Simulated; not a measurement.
A structure of Zr-slab on WS2 (a run towards one local minimum of the spacing) (WS2 trigonal-prismatic (1H); facing Zr atop S, held by symmetry; layers strained to one cell) off equilibrium:

```
CELL_PARAMETERS angstrom
      3.15936     0.00000     0.00000
     -1.57968     2.73608     0.00000
      0.00000     0.00000    31.72000
ATOMIC_POSITIONS crystal
  S  0.66667 0.33333 0.28373
  W  0.33333 0.66667 0.33323
  S  0.66667 0.33333 0.38272
  Zr 0.66667 0.33333 0.47415
  Zr 0.00000 0.00000 0.55485
  Zr 0.66667 0.33333 0.63556
  Zr 0.00000 0.00000 0.71627
```

Level of theory: PBE+D3(BJ) (plane waves to 420 eV, PAW). No spin–orbit coupling. Its k-point mesh 15×15×1, Fermi–Dirac width 0.05 eV. A dipole correction is on.

Question: What forces act on the atoms (eV/Å, in the order given)?

Answer: 
```json
[
 {"atom": "S1", "Fx": "0.000", "Fy": "0.000", "Fz": "-0.124"},
 {"atom": "W2", "Fx": "0.000", "Fy": "0.000", "Fz": "-0.291"},
 {"atom": "S3", "Fx": "0.000", "Fy": "0.000", "Fz": "0.963"},
 {"atom": "Zr4", "Fx": "0.000", "Fy": "0.000", "Fz": "-0.518"},
 {"atom": "Zr5", "Fx": "0.000", "Fy": "0.000", "Fz": "-0.237"},
 {"atom": "Zr6", "Fx": "0.000", "Fy": "0.000", "Fz": "0.481"},
 {"atom": "Zr7", "Fx": "0.000", "Fy": "0.000", "Fz": "-0.275"}
]
```
